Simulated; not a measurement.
The complex Ru vacancy + Ru vacancy in hcp Ru (the Ru site; Ru 2.72 Å away) and its isolated parts, neutral cells.

Calculation: PBE, PAW (plane waves to 420 eV). Details: 48-site cell; 4×4×4 shifted k-points; not converged in cell size; the relaxation kept the symmetry of the starting site; flagged in the runs: for some of the defects a host that isn't quite at rest in this cell.

| defect | charge | E_f, elements as references (eV) |
|---|---|---|
| Ru vacancy | 0 | 2.78 |
| Ru vacancy | 0 | 2.78 |
| Ru vacancy + Ru vacancy [started at the Ru site; Ru 2.72 Å away] | 0 | 5.29 |

Binding energy, the parts less the complex: 2.78 + 2.78 − (5.29) = 0.27 eV, bound.
